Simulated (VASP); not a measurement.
# AlN: energy against volume

AlN (zinc blende, F-43m, 10.266 Å³/atom and stress up to 0.11 GPa in the relaxed cell, cube axes along x, y and z) under an equal strain ε along all three axes. LDA in VASP (plane waves, PAW), 600 eV, 12×12×12 Γ-centred mesh, Gaussian smearing 0.05 eV; ions are relaxed, or left where forces stay under 0.02 eV/Å, within the symmetry of each cell.

Here V stands for volume and E for E less E0.

| volume (Å³/atom) | E less E0 (meV/atom) | pressure (GPa) |
|---|---|---|
| 9.663 | 26.10 | 14.29 |
| 9.811 | 14.52 | 10.35 |
| 9.961 | 6.40 | 6.64 |
| 10.113 | 1.61 | 3.16 |
| 10.266 | 0.00 | -0.11 |
| 10.421 | 1.44 | -3.18 |
| 10.577 | 5.79 | -6.06 |
| 10.735 | 12.93 | -8.75 |
| 10.895 | 22.75 | -11.27 |
| 11.218 | ? | ? |

Q: Using the third-order Birch-Murnaghan form, a cubic in V^(-2/3), estimate the missing E at V = 11.218 from the other rows, showing the fit.

A: With u = V^(-2/3) - 0.212, the rows have u = 0.008424, 0.006202, 0.004005, 0.001836, -0.000294, -0.002399, -0.004465, -0.006506, -0.008523. Least squares gives E = 0.037 + 227.28·u + 339796·u² + 52372·u³. Residuals (row less fit): 0.004, -0.009, -0.001, 0.010, 0.000, -0.007, -0.002, 0.003, -0.001; standard error 0.007 (degrees of freedom: 5). Its minimum lies at u = -0.000334, so V0 = (0.211666)^(-3/2) = 10.27. There d²E/du² = 679500 and d³E/du³ = 314200, so B0 = (4/9) × 10.27^(-7/3) × 679500 × 0.160218 = 211 GPa (the last factor turns the table's units into GPa). At the withheld row, u = -0.012448, so E = 0.037 + 227.28 × (-0.012448) + 339796 × (-0.012448)² + 52372 × (-0.012448)³ = 49.759 meV/atom. The calculation gives 49.91 meV/atom, 0.151 meV/atom above the prediction (0.3 % of the range of E in the table). The row lies outside the fitted rows, so this is an extrapolation. From the scatter of the fitted rows alone, a prediction at this place has a standard error of 0.029 meV/atom, so the miss is 5.2 times that.

Other structures, which can take over under pressure, weren't tried. The same form fitted to the pressure column gives B0' = 3.9. AlN is here a metastable form; wurtzite is the usual one. Rows are the converged runs of the series near zero and its far end; series whose fitted rows scatter by over a few per cent of the range, as at a crossing or softening among them, aren't shown in this form.
